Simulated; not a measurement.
**A computed series for Ge: element substitutions**

Consider Ge (space group P6_3/mmc, No. 194; a cell from a computed database, its experimental status unchecked).

```xyz
4
Lattice="3.9948 0.0000 0.0000 -1.9974 3.4596 0.0000 0.0000 0.0000 6.5989" Properties=species:S:1:pos:R:3 pbc="T T T"
Ge     1.9974     1.1532     0.4155
Ge     0.0000     2.3064     6.1834
Ge     0.0000     2.3064     3.7150
Ge     1.9974     1.1532     2.8840
```

Each row replaces one element on all its sites; cell and atoms are relaxed.

Computed with r2SCAN (plane waves to 500 eV, PAW, no SOC), earlier PAW set.

```tsv
variant	band gap	shortest interatomic distance	density
base	0.10 eV	2.452 Å	5.29 g/cm³
Ge → Se	zero	2.569 Å	3.45 g/cm³
Ge → Ag	zero	2.686 Å	7.11 g/cm³
Ge → Si	0.61 eV	2.353 Å	2.31 g/cm³
```

Stability against distortions was not tested. As relaxed here, Se and Ag are hypothetical phases, not in the database extracts checked. For Si in this form, whether it has been made was not checked. Se and Ag (to P6/mmm) changed shape or symmetry markedly on relaxing and may have left the parent's structure type. This is not the structure that Ge has at room temperature and ambient pressure. This is not the structure that Si has at room temperature and ambient pressure. The zero or small gap of Se and Ge can change with the level of theory.

The program is a quantum-chemistry and plane-wave code.
